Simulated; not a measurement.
# PtS2: thickness series

Consider PtS$_{2}$ in the CdI2 type structure (space group P-3m1, No. 164; a = 3.559 Å, c = 4.385 Å; layered).

Free-standing slabs (3 atom(s) a layer) normal to the stacking axis with 15 Å of vacuum; in-plane cell relaxed.

Levels (PAW): PBEsol-D3(BJ) (420 eV, no spin-orbit coupling); r2SCAN (500 eV, no SOC); HSE06 (420 eV, no spin-orbit coupling).

Band gaps by level, all at the geometries relaxed with PBEsol-D3(BJ):

```
case      PBEsol-D3(BJ)   r2SCAN    HSE06
--------  -------------  -------  -------
base               zero     zero        –
1 layer         1.81 eV  2.10 eV  2.72 eV
2 layers        0.58 eV  0.77 eV  1.23 eV
```

Single points use the geometry relaxed with PBEsol-D3(BJ). HSE06 was sampled on its mesh, a few special points and the semilocal edge points, so its gap is an upper bound. With Pt present, leaving out spin-orbit coupling can change the band edges. No phonon test of stability was made. The final runs are not spin-polarised. PBEsol-D3(BJ) pulls the layers of PtS2 much too close together: the bulk c of 4.385 Å is well below the measured one, and the two-layer slab is squeezed in the same way. The zero gap of the bulk crystal (base) belongs to this compressed cell, as real bulk PtS2 is a semiconductor, and the two-layer gaps are likely too small for the same reason.
